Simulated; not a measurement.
For SiF4 (I-43m, No. 217), PBE (PAW) gives:

| Item | Result |
|---|---|
| lattice constant a | 5.812 Å |
| cohesive energy (against free atoms, not molecules) | 4.99 eV/atom |
| band gap at the measured cell | 7.96 eV |

**Question.** What does HSE06 (PAW) give for the same quantities?

**Answer.** 
- lattice constant a: 5.694 Å (shrinks by 2.0 %)
- cohesive energy: 4.86 eV/atom (falls by 0.13 eV/atom)
- band gap at the measured cell: 10.29 eV (grows by 2.33 eV)

Changes are worked out from the printed values.

Unless a cell is named, each level is at its own equilibrium cell (PBE 19.64 Å³/atom from an equation-of-state fit, HSE06 18.46 Å³/atom from a direct relaxation).

Density-functional gaps are differences of (generalised) Kohn–Sham levels.

Caveats: SiF4 is a molecular crystal, and neither level includes a dispersion correction, so the lattice constants rest on a poorly described attraction between molecules. The relaxation could not lower the start's symmetry, so the cell can be a saddle point above a distorted one (PBE, HSE06). The program's density-functional and Hartree–Fock values are scalar-relativistic unless marked +SOC, with PAW data made under PBE.
